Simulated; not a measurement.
Start from CdGeAs$_{2}$ in the chalcopyrite structure (space group I-42d, No. 122; a = 5.874 Å, c = 11.226 Å). Axes: x, y, z lie along a, b, c of the conventional cell.

Level of theory: DFT with LDA, PAW potentials and a 420 eV plane-wave cutoff, no SOC.

Now apply this change: uniaxial strain ε_zz = −0.75 %, all other strain components held at zero, atoms relaxed at fixed cell.

**Question.** Predict the stress tensor and what it implies for the stiffness.

**Answer.** Stress of the strained cell less that of the base (GPa, compression positive):
```
   0.41    0.00    0.00
   0.00    0.41    0.00
   0.00    0.00    0.66
```

Then −Δσ_ii/ε with ε = -0.0075 gives relaxed-ion elastic constants: C33 ≈ 88 GPa, C13 ≈ 54 GPa and C23 ≈ 54 GPa.

No phonon test of stability was made.
